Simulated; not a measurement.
We consider ErAg2 (I4/mmm, No. 139), described by LDA (plane waves, PAW).

Numerical settings: plane-wave cutoff 500 eV, 22×22×22 k mesh, Fermi–Dirac smearing 0.1 eV, spin-polarised start, scalar-relativistic PAW data made under PBE.

Cell (relaxed at this level):

```
CELL_PARAMETERS angstrom
     -1.79500     1.79500     4.58629
      1.79500    -1.79500     4.58629
      1.79500     1.79500    -4.58629
ATOMIC_POSITIONS crystal
  Er 0.00000 0.00000 0.00000
  Ag 0.32533 0.32533 0.00000
  Ag 0.67467 0.67467 0.00000
```

What does this level give for the magnetic moment (largest site, within a sphere)?


magnetic moment (largest site, within a sphere): 2.47 μB

The run finds no gap.

Note: the magnetic order was assumed, not searched for or taken from measurement; the 4f shell is treated without U or exact exchange, so its levels and filling can be wrong.

Moments are spin moments.

Spin–orbit coupling is not included.

Static lattice: no zero-point or thermal effects.

Cost on a shared machine: about 21 core-minutes (a rough figure).
